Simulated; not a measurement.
The starting structures come from a database of crystals and need not be the phases stable at ambient conditions.

 Where the default PAW files enter, the runs use the earlier of the program's two default sets.

Data:

```xyz
4
Lattice="4.2976 0.0000 0.0000 0.0000 7.0079 0.0000 2.1488 0.0000 3.7219" Properties=species:S:1:pos:R:3 pbc="T T T"
Cd     0.0000     3.5724     0.0000
Cd     2.1488     6.9403     1.2406
Se     2.1488     2.6227     1.2406
S      0.0000     6.1502     0.0000
```

Space group of this cell: P3m1. The cell is taken as given; by r2SCAN its mean pressure is -1.7 GPa.

All values below come from r2SCAN (plane waves, PAW).

The current runs along the normal of the first two printed vectors; no spin-orbit coupling. Scaled by the factor s: all lengths (ions clamped). The meshes follow the cell: 8×6×8 and 8×6 across at s = 0.98, 8×4×8 and 8×4 across at s = 1.00, 8×4×8 and 8×4 across at s = 1.02.

```
s     mean pressure (GPa)  band gap (eV)
----  -------------------  -------------
0.98                  1.6              ?
1.00                 -1.7           1.14
1.02                 -4.2           1.00
```

**Question.** Take the slope of the band gap against ln s from the two given rows, extrapolate to s = 0.98, and say what the run there gives.

**Answer.** Slope = (1.00 − 1.14) / ln 1.02 = -7.07 eV. The line gives 1.14 + (-7.07) × ln 0.98 = 1.28 eV. The run gives 1.29 eV, which is on the line within the rounding of the gaps.
